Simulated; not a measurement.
Start of a relaxation of (ZnSe)6/(CdS)6 wurtzite (0001) superlattice on ZnSe (ZnSe held in this type, which need not be the stable form):

```
CELL_PARAMETERS angstrom
      4.04758     0.00000     0.00000
     -2.02379     3.50530     0.00000
      0.00000     0.00000    41.05836
ATOMIC_POSITIONS crystal
  Zn 0.33333 0.66667 0.00000
  Se 0.33333 0.66667 0.06087
  Zn 0.66667 0.33333 0.08094
  Se 0.66667 0.33333 0.14181
  Zn 0.33333 0.66667 0.16189
  Se 0.33333 0.66667 0.22275
  Zn 0.66667 0.33333 0.24283
  Se 0.66667 0.33333 0.30370
  Zn 0.33333 0.66667 0.32377
  Se 0.33333 0.66667 0.38464
  Zn 0.66667 0.33333 0.40471
  Se 0.66667 0.33333 0.46558
  Cd 0.33333 0.66667 0.48625
  S  0.33333 0.66667 0.55071
  Cd 0.66667 0.33333 0.57197
  S  0.66667 0.33333 0.63644
  Cd 0.33333 0.66667 0.65770
  S  0.33333 0.66667 0.72216
  Cd 0.66667 0.33333 0.74342
  S  0.66667 0.33333 0.80789
  Cd 0.33333 0.66667 0.82914
  S  0.33333 0.66667 0.89361
  Cd 0.66667 0.33333 0.91487
  S  0.66667 0.33333 0.97933
```

All values below come from PBE (plane waves to 420 eV, PAW). Scalar-relativistic, without spin–orbit coupling. Its k-point mesh 9×9×1, Fermi–Dirac width 0.01 eV.

Held fixed: cell quantities a, b, angles; free forces relaxed under 0.02 eV/Å.

What does it relax into, and how much energy is released?

The energy falls by 0.370 eV, and the end has space group P3m1, which the start had and the run cannot lower.

```
CELL_PARAMETERS angstrom
      4.04758     0.00000     0.00000
     -2.02379     3.50530     0.00000
      0.00000     0.00000    41.08570
ATOMIC_POSITIONS crystal
  Zn 0.33333 0.66667 0.99780
  Se 0.33333 0.66667 0.05835
  Zn 0.66667 0.33333 0.07875
  Se 0.66667 0.33333 0.13916
  Zn 0.33333 0.66667 0.15961
  Se 0.33333 0.66667 0.22002
  Zn 0.66667 0.33333 0.24048
  Se 0.66667 0.33333 0.30089
  Zn 0.33333 0.66667 0.32137
  Se 0.33333 0.66667 0.38179
  Zn 0.66667 0.33333 0.40209
  Se 0.66667 0.33333 0.46225
  Cd 0.33333 0.66667 0.49038
  S  0.33333 0.66667 0.55222
  Cd 0.66667 0.33333 0.57580
  S  0.66667 0.33333 0.63786
  Cd 0.33333 0.66667 0.66144
  S  0.33333 0.66667 0.72351
  Cd 0.66667 0.33333 0.74709
  S  0.66667 0.33333 0.80917
  Cd 0.33333 0.66667 0.83275
  S  0.33333 0.66667 0.89484
  Cd 0.66667 0.33333 0.91850
  S  0.66667 0.33333 0.98087
```
